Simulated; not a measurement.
Base system: Zr in the hcp (Mg type) structure (space group P6_3/mmc, No. 194; a = 3.231 Å, c = 5.179 Å; relaxed with 0.1 eV smearing). Axes: x lies along a and z along c of the hexagonal cell.

(Cell as relaxed with PBE.)

Levels (PAW, earlier PAW set): PBE (420 eV, without spin-orbit coupling); r2SCAN (500 eV, without spin-orbit coupling).

Each level relaxes its own structure.

| base | PBE | r2SCAN |
|---|---|---|
| volume per atom | 23.41 Å³ | 23.51 Å³ |
| lattice parameter a | 3.231 Å | 3.244 Å |
| band gap | zero | zero |

One thing is altered: strain tensor (xx, yy, zz, yz, xz, xy) = (+2.14, +2.23, −0.81, −0.78, +1.36, −1.58) %; the atoms relax in the strained cell.

| quantity | PBE | r2SCAN |
|---|---|---|
| energy relative to the base (free energy F) | +15 meV/atom | (withheld) |
| stress (xx, yy, zz, yz, xz, xy; compression positive) | (-3.7, -3.6, -1.5, 0.4, -0.7, 0.8) GPa | (withheld) |

Question: Given the PBE results, estimate those of r2SCAN.

Answer: 
- energy relative to the base (free energy F), r2SCAN: +17 meV/atom
- stress (xx, yy, zz, yz, xz, xy; compression positive), r2SCAN: (-3.9, -3.9, -1.3, 0.4, -0.9, 0.9) GPa

PBE's energy relative to the base lies 1.7 meV/atom below r2SCAN's. Neither level is exact; r2SCAN is the comparison here, not a measurement.

No phonon test of stability was made. The final runs are not spin-polarised.
